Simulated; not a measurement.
Worked energetics: C(100)-2x1

System: C(100)-2x1, 6 layers in a 10.1 x 7.5 Å surface cell, sampled on 1x2x1. All values below come from PBE-D3(BJ) (plane waves to 420 eV, PAW). The slab states were run without spin polarisation. No Hubbard U. Saddle heights at 0 K without zero-point terms (NEB or saddle search) between ends relaxed from single starting guesses; cell and mesh not converged. A partial Hessian shows a single imaginary mode at the top, within the atoms moved.

Step: the adsorbed fragment of DMZ loses a further alkyl to the nearest free site, starting from the product of an earlier step (DMZ dissociates at its Zn-C bond, Zn on C and C on C (intradimer)).

Total energies of the cell in eV (only differences have meaning):

```tsv
state	energy (eV)
start	-22152.594
top of the barrier	-22151.010
end	-22152.229
```

Problem. Work out the barrier, the reaction energy, the back barrier, the rate at 773 K and the temperature at which it reaches one per second, for an assumed prefactor of 1e13 per second.

Solution. Barrier = -22151.010 - (-22152.594) = 1.58 eV. Reaction energy = -22152.229 - (-22152.594) = +0.37 eV. Back barrier = -22151.010 - (-22152.229) = 1.22 eV.
With an assumed prefactor of 1e13 per second, the rate at 773 K (kT = 0.0666 eV) is 1e13 x exp(-1.58 / 0.0666) = about 10^2.7 per second, and it reaches one per second at T = 1.58 / (8.617e-5 x ln 1e13) = about 610 K.

Here DMZ is dimethylzinc.
